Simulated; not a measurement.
Start from GaSe in the beta-GaS type structure (space group P6_3/mmc, No. 194; a = 3.754 Å, c = 16.118 Å; layered, stacked along the Cartesian z axis).

Calculations: Kohn–Sham DFT with the r2SCAN+rVV10 functional, run with PAW and 500 eV plane waves, no SOC.

For the base:

The band gap comes out as 1.47 eV and the In-plane lattice parameter a is 3.754 Å.

Perturbation: a free-standing slab of 2 layers (8 atoms, 4 a layer) is cut normal to the stacking axis, with 15 Å of vacuum and the in-plane cell relaxed.

How does this affect the excess energy per area of both faces?

The excess energy per area of both faces (slab less bulk energy over the cell's area: twice a surface energy) is 0.25 J/m².

What does the calculation give for the gap character after the change?

The gap character is indirect, Γ–M (12 % along) → Γ.

Estimate the effect on the band gap.

The band gap rises by 0.62 eV, from 1.47 eV to 2.09 eV.

Estimate the effect on the electron mass.

The electron mass (in plane) comes out as 0.15 mₑ (at Γ).

What happens to the in-plane lattice parameter a?

The in-plane lattice parameter a drops by 0.0023 Å, from 3.754 Å to 3.751 Å.

The excess energy carries the mismatch between the slab's and the bulk's meshes. Masses are band curvatures over ±0.01 Å⁻¹ around the edge. Stability against distortions was not tested. k-point labels follow each cell's own Brillouin zone.
